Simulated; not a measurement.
Ru: element substitutions

The parent structure is Ru in the hcp (Mg type) structure (space group P6_3/mmc, No. 194).

```
CELL_PARAMETERS angstrom
      2.69188     0.00000     0.00000
     -1.34594     2.33123     0.00000
      0.00000     0.00000     4.24566
ATOMIC_POSITIONS crystal
  Ru 0.33333 0.66667 0.75000
  Ru 0.66667 0.33333 0.25000
```

Each row replaces one element on all its sites; cell and atoms are relaxed.

Levels (PAW): PBEsol (420 eV, no SOC); r2SCAN (500 eV, no SOC); PBEsol+SOC (420 eV, spin-orbit coupling included).

Pressures by level, all at the geometries relaxed with PBEsol:

```json
[
 {"case": "base", "PBEsol": "0.0 GPa", "r2SCAN": "4.4 GPa", "PBEsol+SOC": "0.1 GPa"},
 {"case": "Ru → Rh", "PBEsol": "0.0 GPa", "r2SCAN": "…", "PBEsol+SOC": "0.2 GPa"},
 {"case": "Ru → Se", "PBEsol": "0.0 GPa", "r2SCAN": "…", "PBEsol+SOC": "0.1 GPa"},
 {"case": "Ru → S", "PBEsol": "0.0 GPa", "r2SCAN": "…", "PBEsol+SOC": "0.0 GPa"}
]
```

Task: Some entries are withheld; estimate them.

Result: 
- Ru → Rh, r2SCAN: 4.5 GPa
- Ru → Se, r2SCAN: 3.1 GPa
- Ru → S, r2SCAN: 4.6 GPa

Higher levels are single points at the geometry relaxed with the first level. Differences between runs with and without spin-orbit coupling are approximate. Swap products start from the parent's structure and symmetry; they can be hypothetical, and stability was not tested. All runs are without spin polarisation.
